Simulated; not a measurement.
An input for Ca 9H (hcccchhhc) (a stacking that need not occur in nature):

Input:
```yaml
crystal:
  lattice:
    - [3.909121556, -0.000000027, 0.00000002]
    - [-1.954560752, 3.385398588, 0.000000024]
    - [0.000000144, 0.000000287, 28.726059352]
  atoms:
    - { symbol: Ca, position: [0.0, 0.0, 0.0] }
    - { symbol: Ca, position: [0.6666667, 1.3333333, 0.1111111] }
    - { symbol: Ca, position: [0.3333333, 0.6666667, 0.2222222] }
    - { symbol: Ca, position: [0.0, 0.0, 0.3333333] }
    - { symbol: Ca, position: [0.6666667, 1.3333333, 0.4444444] }
    - { symbol: Ca, position: [0.3333333, 0.6666667, 0.5555556] }
    - { symbol: Ca, position: [0.6666667, 1.3333333, 0.6666667] }
    - { symbol: Ca, position: [0.3333333, 0.6666667, 0.7777778] }
    - { symbol: Ca, position: [0.6666667, 1.3333333, 0.8888889] }
basis:
  ecutwfc: 420
  ecutrho_ratio: 4
  xc_grid: 2
kpoints:
  mp_grid: { grid: [21, 21, 3] }
hamiltonian:
  xc: pbe
  dispersion: none
  pseudopotentials: { kind: paw }
scf:
  n_extra_bands: 19
  occupations: { method: fermi_dirac, width: 0.05 }
output:
  forces: true
  stress: true
relax:
  f_tol: 0.01
  max_steps: 60
  cell: { stress_tol: 0.03 }
```

Computed with PBE (plane waves to 420 eV, PAW). Scalar-relativistic, without spin–orbit coupling. Its k-point mesh 21×21×3, Fermi–Dirac width 0.05 eV.

**Question.** What does the end of the output print (band table and long remarks left out, numbers rounded to eight decimals)?

**Answer.** 
```
SCF converged after 5 iterations
Free energy (F): -16351.770624 eV
Harris-Foulkes:  -16351.770624 eV  (|F-HF|=0.00e0)
Internal energy: -16351.673249 eV  (E = F + TS)
E sigma→0 (E₀):  -16351.721937 eV
Entropy (-TS):   -0.097375 eV (-10.819 meV/atom)
Fermi energy:    4.956932 eV
--- Per-component energies (eV) ---
  E_band       = -1578.748478
  E_kinetic    = 2479.432021
  E_local      = -7644.729363  (includes V_loc(G=0)·N_el)
  E_nonlocal   = 572.904432
  E_hartree    = 2559.050100
  E_xc         = -1222.904546
  E_vxc        = -1524.259099  (∫ρ·V_xc dr)
  E_paw        = -7724.166059  (= ΣΔE_a)
  E_vpaw       = -580.196611  (= ΣTr[D̂ρ^β])
  E_aug_tail   = -0.000055  (compensation charges beyond the density's cutoff)
  E_ewald      = -5371.259780
  E_smearing   = -0.097375  (= −TS)
  E_closure    = 0.000000  (closes the sum)
  Σ components = -16351.770624   (vs F -16351.770624, Δ=0.00e0)
--- Forces (eV/Å), atoms counted from 1 ---
  atom   1  Ca     0.00000000     0.00000000    -0.00049649
  atom   2  Ca    0.00000000    0.00000000     0.00001657
  atom   3  Ca    0.00000000    0.00000000     0.00016596
  atom   4  Ca    0.00000000    0.00000000     0.00014109
  atom   5  Ca     0.00000000     0.00000000    -0.00006173
  atom   6  Ca     0.00000000     0.00000000    -0.00010836
  atom   7  Ca    0.00000000    0.00000000     0.00030244
  atom   8  Ca    0.00000000    0.00000000     0.00038759
  atom   9  Ca     0.00000000     0.00000000    -0.00034706
  max |Σ_I F_I| component: 1.28e-8 eV/Å
--- Stress (GPa, compression-positive) ---
       -0.001333      0.000000      0.000000
       0.000000      -0.001333      0.000000
       0.000000      0.000000      -0.000090
  P = ⅓ Tr σ = -0.0009 GPa (-0.009 kbar)
--- Relaxed structure (3 steps of the walk, 3 accepted, 1 SCFs on fresh bases) ---
  F+E_penalty+E_count = -16351.77062439 eV   max|allowed force component| = 4.965e-4 eV/Å   (the final SCF, on the basis selected at the relaxed cell)
  cell:  # Å, volume = 380.6464 Å³
    - [3.90420440, -2.84752438e-8, 0.0]
    - [-1.95210218, 3.38114021, 0.0]
    - [-1.49034447e-9, 0.0, 28.83540404]
  atoms:
    - { symbol: Ca, position: [0.0, 0.0, 0.00048168] }
    - { symbol: Ca, position: [0.66666667, 1.33333333, 0.11170536] }
    - { symbol: Ca, position: [0.33333333, 0.66666667, 0.22241244] }
    - { symbol: Ca, position: [0.0, 0.0, 0.33306093] }
    - { symbol: Ca, position: [0.66666667, 1.33333333, 0.44375662] }
    - { symbol: Ca, position: [0.33333333, 0.66666667, 0.55489728] }
    - { symbol: Ca, position: [0.66666667, 1.33333333, 0.66642890] }
    - { symbol: Ca, position: [0.33333333, 0.66666667, 0.77801168] }
    - { symbol: Ca, position: [0.66666667, 1.33333333, 0.88924511] }
```

Cost: about 6 core-minutes (a rough figure).
